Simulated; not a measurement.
For OsO₄ (I-42m, No. 121; start mp-551905), LDA (PAW) gives:

| Property | Result |
|---|---|
| volume per atom | 15.46 Å³/atom |
| enthalpy of formation | -1.135 eV/atom |

Task: What does PBEsol (plane waves, PAW) give for the same quantities?

Result: 
- equilibrium volume per atom: 19.54 Å³/atom (grows by 26 %)
- formation enthalpy: -0.993 eV/atom (moves by +0.142 eV/atom)

Changes are worked out from the printed values.

Unless a cell is named, each level is at its own relaxed cell (LDA 15.46, PBEsol 19.54 Å³/atom).

Levels without +SOC leave out spin–orbit coupling, which shifts energies and cells of such heavy elements.

Caveats: the relaxation could not lower the start's symmetry, so the cell can be a saddle point above a distorted one (LDA, PBEsol). The program's density-functional and Hartree–Fock values are scalar-relativistic unless marked +SOC, with PAW data made under PBE.

A start named mp-… is a Materials Project structure, which can be a computed phase never made.
